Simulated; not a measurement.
# Point defect B on the Si site + Cu interstitial in silicon

All values below come from PBE, PAW (plane waves to 420 eV). Details: 216-site cell; 2×2×2 shifted k-points; start: the Si site; void 2.37 Å away; no Hubbard U; not converged in cell size; relaxed from one start, so a lower configuration may exist.

Neighbours after relaxation, in Å: of the B atom: Si 2.07, Cu 2.11, Si 2.17, Si 2.17, Si 2.17; of the Cu atom: B 2.11, Si 2.49, Si 2.49, Si 2.49, Si 2.49, Si 2.49, Si 2.49.

The name describes the start; the neighbours show where the atoms ended.

| charge | moment (μB) | point group | largest move off a lattice site (Å) |
|---|---|---|---|
| 0 | not spin-polarised | C3v | 0.25 |

Point groups are those of the whole cell at tolerances of 0.03 and 0.1 Å ("near" where only the looser one holds); none is given for unsettled states.
